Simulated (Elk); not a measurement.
Worked example: self-consistent single point of CaS (Fm-3m, 2 atoms in the cell) in Elk.

Method of the run: LDA (PW92), all-electron FP-LAPW, Elk's shipped species files, APW+lo basis with extra local orbitals run with Elk 10.2.4.

```xyz
2
Lattice="0.0000 2.8524 2.8524 2.8524 0.0000 2.8524 2.8524 2.8524 0.0000" Properties=species:S:1:pos:R:3 pbc="T T T"
Ca     0.0000     0.0000     0.0000
S      2.8524     2.8524     2.8524
```

Reference input (self-consistent single point, DFT, PBEsol, all-electron FP-LAPW, Elk's shipped species files, APW+lo basis with extra local orbitals): xctype = 22; rgkmax = 8; stype = 0; swidth = 0.0001 Ha; ngridk = 8 8 8; tforce = true; gmaxvr = 18 1/bohr; lmaxapw = 10; lmaxo = 8; nxlo = 2; lorbcnd = true; lradstp = 2. This run's input differs from it in these lines:

```diff
@@ -4,3 +4,3 @@
 xctype
-  22
+  3
```

Output (repeated stretches shortened):

```
│ Self-consistent loop started │
│ Loop number : 1 │
 total energy                :     -1081.87477211
│ Loop number : 2 │
 total energy                :     -1081.81457741
RMS change in Kohn-Sham potential (target) :   0.9476366503E-01 (  0.1000000000E-05)
Absolute change in total energy (target)   :   0.6019470427E-01 (  0.1000000000E-03)
│ Loop number : 3 │
 total energy                :     -1081.29235559
RMS change in Kohn-Sham potential (target) :   0.8314902502E-01 (  0.1000000000E-05)
Absolute change in total energy (target)   :   0.5372704894     (  0.1000000000E-03)
│ Loop number : 4 │
   [... lines left out ...]
Absolute change in total energy (target)   :   0.3116130661E-02 (  0.1000000000E-03)
│ Loop number : 12 │
 total energy                :     -1076.94785508
RMS change in Kohn-Sham potential (target) :   0.9247667574E-06 (  0.1000000000E-05)
Absolute change in total energy (target)   :   0.6271525785E-03 (  0.1000000000E-03)
│ Loop number : 13 │
 total energy                :     -1076.94791949
RMS change in Kohn-Sham potential (target) :   0.4521985828E-06 (  0.1000000000E-05)
Absolute change in total energy (target)   :   0.9237646282E-04 (  0.1000000000E-03)
Convergence targets achieved

│ Loop number : 14 │

Energies :
 Fermi                       :     0.141302482602
 total energy                :     -1076.94792756

Density of states at Fermi energy :   0.8212365945E-05
 (states/Hartree/unit cell)

Estimated indirect band gap :   0.7955401172E-01
 from k-point      1 to k-point     21
Estimated direct band gap   :   0.1095937844
 at k-point     21

Charges :
 core                        :    20.00000000
 valence                     :    16.00000000
 interstitial                :    3.271902437
 muffin-tins (core leakage)
  species :    1 (Ca)
   atom    1                 :    18.17346548     (  0.2005265642E-07)
  species :    2 (S)
   atom    1                 :    14.55463208     (  0.7225124185E-04)
 total in muffin-tins        :    32.72809756
   [... lines left out ...]
   total force               :    -0.00000000   -0.00000000    0.00000000
   total magnitude           :     0.00000000
 species :    2 (S)
  atom :    1
   Hellmann-Feynman          :     0.00000000   -0.00000000   -0.00000000
   IBS                       :    -0.00000000    0.00000000    0.00000000
   total force               :     0.00000000    0.00000000   -0.00000000
   total magnitude           :     0.00000000
```

The run converged in 14 iterations. The count includes the last loop, which Elk runs after its targets are met. Against the reference run the gap on the mesh goes from 2.245 to 2.165 eV.

The starting cell comes from a database of computed structures (which also holds hypothetical and non-ambient phases and stackings), without a prior relaxation at this level. Values depend on the basis (sphere radii, cutoffs, local orbitals), which need not be converged.
